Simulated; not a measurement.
Take TaS2 in the CdI2 type structure (space group P-3m1, No. 164; a = 3.3664 Å, c = 5.9543 Å; layered, stacked along the Cartesian z axis) as the base.

Structures relaxed with Kohn–Sham DFT with the r2SCAN+rVV10 functional, run with PAW and 500 eV plane waves, scalar-relativistic without spin-orbit coupling.

Base:

Simulated powder pattern, Cu Kα1, λ = 1.54056 Å (kinematic, ideal powder, no thermal factors, no anomalous dispersion; the 8 strongest lines at most, above 2 %, up to 2θ = 90°):

| 2θ (°) | I/Imax (%) | hkl |
|---|---|---|
| 14.87 | 100 | (001) |
| 30.64 | 37 | (100) |
| 34.22 | 95 | (011) |
| 43.41 | 62 | (102) |
| 54.47 | 21 | (110) |
| 56.00 | 23 | (103) |
| 56.79 | 20 | (111) |
| 65.92 | 15 | (201) |

Modification: cell and atoms relaxed at a pressure of 15 GPa.

After the change:

Simulated powder pattern, Cu Kα1, λ = 1.54056 Å (kinematic, ideal powder, no thermal factors, no anomalous dispersion; the 8 strongest lines at most, above 2 %, up to 2θ = 90°):

| 2θ (°) | I/Imax (%) | hkl |
|---|---|---|
| 16.51 | 76 | (001) |
| 31.95 | 39 | (100) |
| 36.17 | 100 | (011) |
| 46.88 | 56 | (102) |
| 56.94 | 21 | (110) |
| 59.72 | 18 | (111) |
| 61.49 | 16 | (103) |
| 69.34 | 15 | (201) |

The indices refer to the base's conventional cell; one index is shown for lines that coincide.

Load acts through the strain it causes; cell and atoms are relaxed under it. Stability against distortions was not tested. Competing high-pressure phases were not computed. All final runs are without spin polarisation. An odd electron count without spin: TaS2.
